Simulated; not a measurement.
(BeTe)6/(ZnSe)12 zinc blende (110) superlattice on ZnSe, space group Pmn2_1.

```
CELL_PARAMETERS angstrom
      4.05397     0.00000     0.00000
      0.00000     5.73216     0.00000
      0.00000     0.00000    36.22778
ATOMIC_POSITIONS crystal
  Be 0.00000 0.97241 0.99794
  Te 0.50000 0.21822 0.00068
  Be 0.50000 0.47230 0.05493
  Te 0.00000 0.71979 0.05354
  Be 0.00000 0.97186 0.10869
  Te 0.50000 0.21987 0.10968
  Be 0.50000 0.47186 0.16467
  Te 0.00000 0.71987 0.16367
  Be 0.00000 0.97230 0.21842
  Te 0.50000 0.21979 0.21981
  Be 0.50000 0.47241 0.27542
  Te 0.00000 0.71822 0.27268
  Zn 0.00000 0.01115 0.32928
  Se 0.50000 0.26468 0.32777
  Zn 0.50000 0.51529 0.38422
  Se 0.00000 0.76516 0.38551
  Zn 0.00000 0.01541 0.44130
  Se 0.50000 0.26546 0.44046
  Zn 0.50000 0.51472 0.49658
  Se 0.00000 0.76470 0.49701
  Zn 0.00000 0.01480 0.55291
  Se 0.50000 0.26486 0.55262
  Zn 0.50000 0.51465 0.60860
  Se 0.00000 0.76467 0.60880
  Zn 0.00000 0.01465 0.66475
  Se 0.50000 0.26467 0.66456
  Zn 0.50000 0.51480 0.72045
  Se 0.00000 0.76486 0.72074
  Zn 0.00000 0.01472 0.77678
  Se 0.50000 0.26470 0.77634
  Zn 0.50000 0.51541 0.83205
  Se 0.00000 0.76546 0.83290
  Zn 0.00000 0.01529 0.88914
  Se 0.50000 0.26516 0.88784
  Zn 0.50000 0.51115 0.94407
  Se 0.00000 0.76468 0.94559
```

These are PBE (plane waves to 420 eV, PAW) values and carry that method's errors. Spin–orbit coupling is left out; with elements this heavy it can move edges by tenths of an eV. Its k-point mesh 6×4×1, Fermi–Dirac width 0.01 eV.

**Question.** List the levels next to the gap at Γ of this cell's own (folded) zone, from the top of the valence band (the table ends after a fixed count of bands, which can cut a degenerate set).

**Answer.** 
```tsv
band	E − E_v (eV)
v4	-0.200
v3	-0.163
v2	-0.090
v1	0.000
c1	1.015
c2	1.668
c3	2.153
c4	2.336
```
